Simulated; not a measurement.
Fault energy along a straight shift: fcc Ag, (110) plane

A periodic column of 9 atoms of fcc Ag, 13.2 Å high, is shifted on one (110) plane along ½⟨110⟩ by a part s of the full lattice translation (2.93 Å), which needn't be a system on which this crystal slips. Atoms relax along the normal alone. The height of the cell is held, which stores elastic energy in the column and can raise γ by a tenth or more near the midpoint. γ counts from the perfect crystal, is rounded to 10 mJ/m² and is symmetric about s = 0.5. Two Fourier terms, γ = A·sin²(πs) + B·sin²(2πs), make γ/x = (A + 4B) - 4B·x a line in x = sin²(πs), since sin²(2πs) = 4x(1 - x). All values below come from PBE (plane waves to 420 eV, PAW). All rows share a 14×10×4 k mesh and Fermi-Dirac smearing of 0.1 eV (energies taken to zero smearing), without spin polarisation or spin-orbit coupling. Tilting the cell moves the k points along the normal.

| s | x | γ/x (J/m²) | γ (mJ/m²) |
|---|---|---|---|
| 0.10 | 0.095 | 0.53 | 50 |
| 0.16 | 0.232 | 0.52 | 120 |
| 0.22 | 0.406 | 0.49 | 200 |
| 0.28 | 0.594 | 0.45 | 270 |
| 0.34 | 0.768 | 0.43 | 330 |
| 0.50 | 1.000 | ? | ? |

Taking a straight line for γ/x over the 5 complete rows: With u = x - 0.42, the rows have u = -0.32500, -0.18800, -0.01400, 0.17400, 0.34800. Means: u -0.0010000, γ/x 0.484. About the means, the sum of products is -0.046510 and the sum of squares of u is 0.29254; the slope is their ratio. Least squares gives γ/x = 0.484 - 0.159·u. Residuals (row less fit): -0.006, 0.006, 0.004, -0.006, 0.001; standard error 0.006 (degrees of freedom: 3). The slope is -4B, so B = 0.04 J/m².

Q: Estimate the missing γ/x (x = 1.000); what did the run itself give?

A: u = 0.58000, so γ/x = 0.484 - 0.159 × 0.58000 = 0.392 J/m². The calculation gives 0.41 J/m², 0.018 J/m² above the prediction (15.0 % of the range of γ/x in the table). The row lies outside the fitted rows, so this is an extrapolation.

A run at s = 0.41 isn't shown. The withheld row is the midpoint of the path, where γ/x = γ = A; a path off this straight line can cost less. Only series are tabulated that rise all the way to the midpoint and whose fitted rows scatter about the line by under 15 % of the table's range (standard error). Where residuals curve, a third Fourier term may be missing.

Each row is one calculation, so residuals can be the form's limits or numerical noise.
